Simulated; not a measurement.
**RuSi, thickness series**

Consider RuSi in the CsCl type structure (space group Pm-3m, No. 221; a = 2.9100 Å; a cell from a computed database, its experimental status unchecked). Axes: x, y, z lie along the cube axes.

Free-standing slabs (2 atom(s) a layer) normal to [110] with 15 Å of vacuum; in-plane cell held at bulk.

Level of theory: PBEsol, PAW, 420 eV (scalar-relativistic without spin-orbit coupling).

Notes on the quantities. layer's space group: with vacuum; excess energy per area of both faces: slab less bulk energy over the cell's area: twice a surface energy; uncertain by up to 0.2 J/m².

```csv
case,layer's space group,excess energy per area of both faces,thickness between the outermost nuclei
1 layer,Pmmm (No. 47),–,–
2 layers,Pmma (No. 51),4.24 J/m²,2.00 Å
3 layers,Pmmm (No. 47),4.0 J/m²,4.16 Å
4 layers,Pmma (No. 51),3.9 J/m²,6.22 Å
5 layers,Pmmm (No. 47),3.8 J/m²,8.30 Å
6 layers,Pmma (No. 51),3.8 J/m²,10.37 Å
7 layers,Pmmm (No. 47),3.8 J/m²,12.44 Å
```

Slab and bulk use different k-meshes, which limits the precision of the excess energy. Stability against distortions was not tested. All final runs are without spin polarisation. The single layer has a high density of states at the Fermi level (1.5 states/eV/atom, against 0.19 in the bulk) and may be magnetic at this level of theory.
